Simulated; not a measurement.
# BaZrO3: biaxial strain +2.00 %, plane normal [111], relaxed out of plane

The reference is BaZrO3 in the cubic perovskite structure (space group Pm-3m, No. 221; a = 4.227 Å). Axes: x, y, z lie along the cube axes.

Now apply this change: tensile biaxial strain of 2.00 % in the plane normal to [111], as in epitaxy on a mismatched substrate; the out-of-plane cell vector and the atoms relax.

Method: Kohn–Sham DFT with the PBE functional, run with PAW and 420 eV plane waves, scalar-relativistic without spin-orbit coupling. k-mesh 8×8×8 (Γ-centred); smearing 0.05 eV (Fermi–Dirac).

- Volume per atom: 15.50 Å³ (base 15.11 Å³)
- Energy relative to the base (free energy F): +10 meV/atom
- Pressure (mean of the normal stresses, compression positive): -3.64 GPa (base 0.01 GPa)
- Band gap: 2.92 eV (base 3.18 eV)
- Gap character: indirect, T → Γ
- Smallest direct gap: 3.13 eV (base 3.40 eV)
- Electron mass: 0.56 mₑ out of plane, 0.48 mₑ in plane (at Γ)
- Hole mass: 2.3 mₑ out of plane, 1.1 mₑ in plane (at R)
- Out-of-plane strain: -1.36 %
- Ratio −ε⊥/ε∥: 0.68
- Mean in-plane stress (compression positive): -5.5 GPa

Masses are band curvatures over ±0.01 Å⁻¹ around the edge. Stability against distortions was not tested. k-point labels follow each cell's own Brillouin zone.
